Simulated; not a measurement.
A 65-atom cell of Na interstitial in zinc-blende CdSe, charge 0, off equilibrium (a step of a relaxation). These are PBE, PAW (plane waves to 420 eV) values and carry that method's errors. 2×2×2 shifted k-points, spin-polarised from a moment of 1 μB. The relaxation began from the geometry relaxed at the charge before, with small random moves. Other starts of this defect can end lower.

```
65
Lattice="12.392 0.000 0.000 0.000 0.000 -12.392 0.000 12.392 0.000" Properties=species:S:1:pos:R:3 pbc="T T T"
Cd    -0.140    -0.158     0.171
Cd    -0.163     3.242    -3.241
Cd     3.254     3.274     0.164
Cd     3.285    -0.157    -3.250
Se     1.528     4.609    -1.529
Se     1.556     1.523    -4.573
Se     4.614     1.579    -1.555
Se     4.646     4.648    -4.638
Cd     0.000     6.180     0.007
Cd     0.004     9.303    -3.095
Cd     3.080     9.331    -0.030
Cd     3.091     6.177    -3.087
Se     1.529    10.912    -1.598
Se     1.552     7.740    -4.626
Se     4.625     7.744    -1.550
Se     4.751    10.733    -4.745
Cd     0.005    -0.004    -6.181
Cd     0.000     3.099    -9.304
Cd     3.100     3.091    -6.171
Cd     3.108     0.001    -9.303
Se     1.556     4.626    -7.748
Se     1.576     1.560   -10.866
Se     4.640     1.554    -7.746
Se     4.741     4.742   -10.745
Cd     0.033     6.227    -6.230
Cd     0.034     9.255    -9.263
Cd     3.069     9.252    -6.231
Cd     3.071     6.229    -9.264
Se     1.553    10.858    -7.746
Se     1.558     7.747   -10.871
Se     4.658     7.742    -7.746
Se     4.643    10.840   -10.845
Cd     6.178     0.006    -0.005
Cd     6.188     3.105    -3.097
Cd     9.334     3.080    -0.021
Cd     9.316     0.007    -3.090
Se     7.752     4.628    -1.543
Se     7.748     1.546    -4.631
Se    10.904     1.509    -1.555
Se    10.744     4.745    -4.734
Cd     6.225     6.226    -0.031
Cd     6.235     9.256    -3.062
Cd     9.260     9.256    -0.036
Cd     9.257     6.228    -3.062
Se     7.748    10.866    -1.550
Se     7.747     7.742    -4.659
Se    10.865     7.732    -1.546
Se    10.849    10.846    -4.640
Cd     6.232     0.026    -6.229
Cd     6.234     3.068    -9.270
Cd     9.262     3.066    -6.227
Cd     9.256     0.033    -9.264
Se     7.752     4.649    -7.749
Se     7.752     1.554   -10.872
Se    10.853     1.543    -7.742
Se    10.846     4.642   -10.849
Cd     6.193     6.187    -6.194
Cd     6.194     9.293    -9.300
Cd     9.305     9.294    -6.189
Cd     9.304     6.194    -9.302
Se     7.753    10.831    -7.741
Se     7.748     7.742   -10.842
Se    10.838     7.747    -7.742
Se    10.739    10.742   -10.744
Na     1.555     1.541    -1.538
```

Task: Which atoms (counted from 1) feel the largest forces, and how much energy is released by the end of this relaxation?

Result: 
| atom | Fx | Fy | Fz | size (eV/Å) |
|---|---|---|---|---|
| Se13 | 0.12 | -0.01 | 0.22 | 0.25 |
| Se22 | -0.10 | -0.04 | -0.15 | 0.18 |
| Se39 | 0.05 | 0.15 | 0.08 | 0.18 |
| Se5 | 0.09 | -0.12 | -0.09 | 0.18 |
| Se7 | -0.12 | -0.10 | 0.07 | 0.17 |
Relaxation lowers the energy by 0.025 eV.
